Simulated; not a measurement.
A zone-centre phonon calculation of LaO2 (P2_1/m, 6 atoms in the cell) with the program.

Method of the run: LDA (PW92), default PAW files made with PBE (plane waves), without spin polarisation. The O 2p bands are partly empty here, so a magnetic state may lie lower; none was tried.

```
CELL_PARAMETERS angstrom
      4.32003     0.00000     0.00000
      0.00000     3.94590     0.00000
     -1.10215     0.00000     6.28707
ATOMIC_POSITIONS crystal
  La 0.80470 0.75000 0.19946
  La 0.19530 0.25000 0.80054
  O  0.17309 0.75000 0.54551
  O  0.82691 0.25000 0.45449
  O  0.25542 0.75000 0.03086
  O  0.74458 0.25000 0.96914
```

Reference input (self-consistent single point, DFT, LDA (PW92), plane waves, default PAW files made with PBE): basis.ecutwfc = 420 eV; kpoints.mp_grid.grid = 7 7 4; hamiltonian.xc = lda; hamiltonian.pseudopotentials = {kind: paw} (the program's default PAW files); scf.occupations.method = gaussian; scf.occupations.width = 0.1 eV. This run's input differs from it in these lines:

Input:
```diff
@@ -14,3 +14,3 @@
 basis:
-  ecutwfc: 420.0
+  ecutwfc: 630.0
 kpoints:
@@ -22,6 +22,4 @@
   occupations: { method: gaussian, width: 0.1 }
-output:
-  forces: true
-  eigenvalues: true
-  stress: true
+phonons:
+  method: dfpt
```

Output (repeated stretches shortened):

```
SCF iter   1: F=—  HF=-14378.301629 eV  |F-HF|=—  |Δ(HF+E_count)|=         —  Δρ=2.01e-2  dr2=5.37e-1  ethr=1.77e-3  ⟨swp⟩=5.3  Hψ=7818  notcnv=0  defer=27
all-band conjugate gradients solve this SCF's bands
preconditioner: auto → LDOS
SCF iter   2: F=—  HF=-14378.234767 eV  |F-HF|=—  |Δ(HF+E_count)|=   6.69e-2  Δρ=1.23e-2  dr2=1.14e-1  ethr=1.17e-3  ⟨swp⟩=4.0  Hψ=3513  notcnv=0  defer=53
   [... lines left out ...]
SCF iter   9: F=—  HF=-14378.219311 eV  |F-HF|=—  |Δ(HF+E_count)|=   2.19e-8  Δρ=6.07e-6  dr2=5.62e-8  ethr=4.12e-10  ⟨swp⟩=2.2  Hψ=2738  notcnv=0  defer=52
SCF iter  10: F=—  HF=-14378.219311 eV  |F-HF|=—  |Δ(HF+E_count)|=   3.03e-9  Δρ=8.81e-7  dr2=8.28e-10  ethr=1.22e-10  ⟨swp⟩=1.2  Hψ=1701  notcnv=0  defer=52
SCF iter  11: F=—  HF=-14378.219311 eV  |F-HF|=—  |Δ(HF+E_count)|=  1.27e-10  Δρ=1.93e-7  dr2=3.17e-11  ethr=1.80e-12  ⟨swp⟩=2.0  Hψ=2977  notcnv=0  defer=52
SCF iter  12: F=-14378.219311 eV  HF=-14378.219311 eV  |F-HF|=3.64e-12  |Δ(HF+E_count)|=  1.82e-12  Δρ=4.70e-8  dr2=2.02e-12  ethr=1.00e-12  ⟨swp⟩=15.6  Hψ=10630  notcnv=0
SCF 1 converged in 12 iterations: F = -14378.219311 eV  dr2 = 2.02e-12
DFPT response loops at Γ: preconditioner auto → Kerker (q_TF=auto, 2.370 Å⁻¹) (partly filled bands, converged f_vac=0.085) …
Free energy (F): -14378.219311 eV
Internal energy: -14378.169695 eV  (E = F + TS)
E sigma→0 (E₀):  -14378.194503 eV
Entropy (-TS):   -0.049616 eV (-8.269 meV/atom)
Fermi energy:    6.097492 eV
--- Phonons (Γ-DFPT): 9 representative perturbations + reference, on 60 of 196 k-points (Σ response iterations 34) ---
  k mesh reduced under 2 symmetry operations, with k and −k counted as one. Each operation leaves every solved displacement unchanged or reverses it
  ASR residual: 2.729e-5 → 0.000e0 eV/Å²; symmetrization residual: 1.279e-6 eV/Å²
  ASR residual per site (eV/Å²): 2.73e-5 2.73e-5 1.54e-5 1.54e-5 2.44e-5 2.44e-5
  Γ frequencies (cm⁻¹): -295.72 -207.79 0.00 0.00 0.00 111.32 114.17 135.52 153.40 171.14 218.53 241.86 243.59 281.37 282.26 335.28 385.54 422.63
  non-analytic LO–TO correction: not included (Born effective charges unavailable; polar crystals: no LO–TO splitting at Γ)
```

The run converged in 12 iterations. 

Summary of the result:
| Quantity | Result |
|---|---|
| Free energy E − TS (on the zero of these files) | -14378.2193 eV |
| Fermi level (on the code's own zero) | 6.10 eV |
| Zone-centre frequencies (cm⁻¹; negative means imaginary) | -296, -208, 0, 0, 0, 111, 114, 136, 153, 171, 219, 242, 244, 281, 282, 335, 386, 423 |

The starting cell comes from a database of computed structures (which also holds hypothetical and non-ambient phases and stackings), without a prior relaxation at this level. In the reference run, forces on the atoms reach 0.58 eV/Å, so the frequencies belong to a structure away from equilibrium, and the two imaginary ones don't show that the relaxed crystal is unstable. Its lattice was rescaled by up to half a per cent.

Cost on one core of a shared machine: roughly 6 min.
